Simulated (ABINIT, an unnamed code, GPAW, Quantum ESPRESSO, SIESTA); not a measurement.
**HgTe (F-43m, 2 atoms in the cell) computed with different codes at matched settings**

Self-consistent single point.

```yaml
crystal:
  lattice:
    - [0.00000, 3.28846, 3.28846]
    - [3.28846, 0.00000, 3.28846]
    - [3.28846, 3.28846, 0.00000]
  atoms:
    - { symbol: Hg, position: [0.00000, 0.00000, 0.00000] }
    - { symbol: Te, position: [0.25000, 0.25000, 0.25000] }
```

Shared settings, as the unnamed code writes them: kpoints.mp_grid.grid = 3 3 3; scf.occupations.method = fermi_dirac; scf.occupations.width = 0.05 eV. Potentials and cutoffs stand in the table.

| code | model | pressure (GPa) | cutoff |
|---|---|---|---|
| GPAW | PBE, GPAW PAW datasets PBE (gpaw-data 1.0.1) | 2.40 | 550 eV |
| ABINIT | PBE, norm-conserving pseudopotentials (PseudoDojo nc-sr-05 PBE standard) | 2.40 | 82 Ry |
| unnamed code | PBE, default PAW files | 2.46 | default |
| SIESTA | GGA PBE, numerical atomic orbitals DZP, PseudoDojo PBE standard norm-conserving potentials (rewritten from UPF to PSML) | -0.89 | grid 300 Ry |
| Quantum ESPRESSO | PBE, PSlibrary PAW (PBE) pseudopotentials | 2.53 | 50 Ry |

On the unnamed code's run: spin-orbit coupling is off.

The spread over the programs that give each value: pressure within 3.42 GPa.

SIESTA uses small atom-centred bases, whose incompleteness enters pressures, forces and empty levels differently from a plane-wave cutoff. The unnamed code's pressure is given at a fixed set of plane waves, as the other plane-wave codes print theirs; with its correction for the finite basis it is 2.49 GPa. In the pressure, SIESTA (by 3.32) lies more than 1 GPa from the median of the plane-wave programs.

On the base mesh (9 9 9) the same programs gave: the unnamed code pressure 1.22 GPa; Quantum ESPRESSO pressure 1.28 GPa; ABINIT pressure 1.17 GPa; GPAW pressure 1.20 GPa; SIESTA pressure -2.00 GPa.

The values differ from the base mesh's, so the mesh still matters here: the table compares the programs at equal settings.

The starting cell has typed, rounded lattice constants, without a prior relaxation at this level. Its lattice was rescaled by a random factor within 2.5 % of one.

Left out of this page: CP2K (on another mesh); Elk and FLEUR (not drawn, or without a comparable value).

Keys are those of the unnamed code.
